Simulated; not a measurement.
## As under a change: x(In) = 0.75, 8 atoms, Cmmm after relaxing

The parent structure is As in the A7 type structure (space group R-3m, No. 166; a = 3.7591 Å, c = 10.7349 Å (hexagonal axes); layered).

The other end (x = 1) is In (space group R-3m, No. 166; a model cell, its experimental status unchecked): 26.47 Å³/atom, gap zero; this end may not be an ambient phase.

Modification: In replaces 75.0 % of the As, ordered in a cell of 8 atoms (starting symmetry P2/m) and fully relaxed, which raised the symmetry to Cmmm.

All numbers come from r2SCAN+rVV10 (PAW, no SOC), earlier PAW set. Settings: 7×7×12 k-points, 0.05 eV Fermi–Dirac smearing, for the changed cell.

The volume per atom increases by 3.77 Å³, from 21.89 Å³ to 25.66 Å³ and the density rises by 1.10 g/cm³, from 5.68 g/cm³ to 6.78 g/cm³. The shortest interatomic distance rises by 0.107 Å, from 2.516 Å to 2.623 Å and the band gap stays zero. The mixing energy comes out as -0.04 eV/atom (to 0.01 eV only: unlike meshes or grids) (against an end that may be hypothetical) and the deviation of the volume from the linear (Vegard-type) interpolation amounts to +1.3 %.

These are small ordered cells, not random alloys; other orderings at the same x differ. No phonon test of stability was made. The final runs are not spin-polarised. In changed shape or symmetry markedly on relaxing and may have left the parent's structure type. This is not the structure that In has at room temperature and ambient pressure.
